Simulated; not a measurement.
# A constructed model of the (000-1) surface of wurtzite CdSe, Se-terminated, 2x2 Se adatom at T1 (bottom of the slab: 2 H on 4 bottom sites)

Calculation: PBE (plane waves to 420 eV, PAW).

Slab: 35 atoms, 15.9 Å thick at the start with caps and adatoms; k 3x3x1, smearing 0.025 eV, dipole-corrected; 8 atoms held, the rest relaxed; held to the start's symmetry, so lower structures may exist; no spin (in PBE a spin-polarised start ends 0.20 eV a cell lower), no spin-orbit, no U. The slab shows no gap over 0.04 eV on its mesh. In PBE it lies 0.06 eV a 1x1 cell over the lowest computed structure of the same composition (2x2 Se adatom at H3).

- work function of the top face: 5.89 eV
- energy released by relaxation: 1.66 eV
- cost: about 40 core-minutes (a rough figure)
